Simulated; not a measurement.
O vacancy (broken-bond start) in metastable alpha cristobalite: one set of geometries, relaxed with PBE, evaluated (PAW, plane waves to 420 eV, 500 eV under r2SCAN) with PBE, r2SCAN.

Set-up: 96-site cell; 2×2×2 shifted k-points; start: the O site; a neighbour pushed 0.95 Å away from the vacancy; charged states image-corrected; finite-size errors of tenths of an eV; flagged in the runs: a host whose relaxation on this sampling wasn't shown to rest, a strain field that reaches the edge of the cell.

| quantity | PBE | r2SCAN |
|---|---|---|
| host gap (eV) | 5.51 | 6.14 |
| ε(+1/0) above the VBM (eV) | 0.12 | 0.49 |
| largest moment on one atom at charge +1 (μB) | 0.05 | 0.05 |
| neutral formation energy against O2 molecule in a box (eV) | 5.00 | 5.53 |

PBE narrows the gap by 0.63 eV against r2SCAN, the highest level run, and puts the level shown 0.37 eV lower above the valence-band maximum (from the rounded values). At charge +1 no atom holds more than 0.05 μB, so despite the broken-bond start the runs did not end with an unpaired electron localised on one silicon, and the level is not that of such a centre. With finite-size errors of tenths of an eV, PBE's level can't be told from the band edge.

The program is an electronic-structure code.
